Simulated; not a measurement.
Base system: Rh$_{2}$Ge (space group Pnma, No. 62; a = 5.491 Å, b = 4.011 Å, c = 7.578 Å). Axes: x, y, z lie along a, b, c of the conventional cell.

Computed with r2SCAN (PAW; 500 eV plane waves; scalar-relativistic without spin-orbit coupling), earlier PAW set.

For the base:

The pressure comes out as 0.0 GPa and the shortest interatomic distance is 2.469 Å.

It is then changed as follows: a pure shear with ε_xy = ε_yx = -0.0347, atoms relaxed at fixed cell.

Problem. Estimate the effect on the pressure and shortest interatomic distance.

Solution. The pressure (mean of the normal stresses, compression positive) goes from zero to 1.1 GPa; the shortest interatomic distance drops by 0.007 Å, from 2.469 Å to 2.462 Å.

The cells carry an imposed strain or load. Whether these cells are dynamically stable was not tested. The final runs are not spin-polarised.
